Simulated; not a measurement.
# (GaAs)9/(ZnSe)9 zinc blende (110) superlattice on GaAs (the substrate's cell is 0.1 % off cubic on its mesh, so the two in-plane strains differ)

A (110) superlattice of 9 layers of GaAs and 9 of ZnSe (both in the zinc blende type), in-plane lattice that of GaAs; the cell holds Ga9As9Zn9Se9; the substrate's cell, relaxed on its own mesh, departs from cubic by 0.1 %. Offsets are the edge of ZnSe less that of GaAs.

Levels used, each named beside its values: PBE (plane waves to 420 eV, PAW); HSE06 (plane waves to 420 eV, PAW). Geometries and values that name no level are of the first. No spin–orbit coupling; PBE gaps are too small against experiment. Its k-point mesh 8×6×1, Fermi–Dirac width 0.01 eV. HSE06 ran on meshes of its own (5×4×5); its edges and gaps are taken over the mesh and over extra points off it, mostly where PBE has its edges.

* **period**: 36.53 Å
* **in-plane lattice vector**: 4.064 Å
* **PBE gap of the superlattice over the mesh and listed points off it**: 0.31 eV
* **valence offset, ZnSe less GaAs (PBE)**: -0.72 eV
* **conduction offset, ZnSe less GaAs (PBE)**: +0.25 eV
* **alignment (PBE)**: type I (straddling)
* **valence offset, ZnSe less GaAs (HSE06 edges on the PBE line-up)**: -0.97 eV
* **conduction offset, ZnSe less GaAs (HSE06 edges on the PBE line-up)**: +0.27 eV
* **alignment (HSE06 edges on the PBE line-up)**: type I (straddling)

```
CELL_PARAMETERS angstrom
      4.06417     0.00000     0.00000
      0.00000     5.74176     0.00000
      0.00000     0.00000    36.52525
ATOMIC_POSITIONS crystal
  Ga 0.00000 0.00042 0.00187
  As 0.50000 0.24505 0.99941
  Ga 0.50000 0.48566 0.05560
  As 0.00000 0.73606 0.05564
  Ga 0.00000 0.98788 0.11123
  As 0.50000 0.23789 0.11141
  Ga 0.50000 0.48780 0.16697
  As 0.00000 0.73774 0.16689
  Ga 0.00000 0.98791 0.22255
  As 0.50000 0.23780 0.22255
  Ga 0.50000 0.48780 0.27813
  As 0.00000 0.73774 0.27821
  Ga 0.00000 0.98788 0.33388
  As 0.50000 0.23789 0.33369
  Ga 0.50000 0.48566 0.38950
  As 0.00000 0.73606 0.38947
  Ga 0.00000 0.00042 0.44324
  As 0.50000 0.24505 0.44570
  Zn 0.50000 0.50064 0.49939
  Se 0.00000 0.75753 0.50089
  Zn 0.00000 0.01394 0.55627
  Se 0.50000 0.26241 0.55646
  Zn 0.50000 0.51222 0.61184
  Se 0.00000 0.76163 0.61156
  Zn 0.00000 0.01199 0.66707
  Se 0.50000 0.26144 0.66718
  Zn 0.50000 0.51211 0.72255
  Se 0.00000 0.76158 0.72255
  Zn 0.00000 0.01199 0.77803
  Se 0.50000 0.26144 0.77792
  Zn 0.50000 0.51222 0.83326
  Se 0.00000 0.76163 0.83354
  Zn 0.00000 0.01394 0.88884
  Se 0.50000 0.26241 0.88864
  Zn 0.50000 0.50064 0.94571
  Se 0.00000 0.75753 0.94421
```
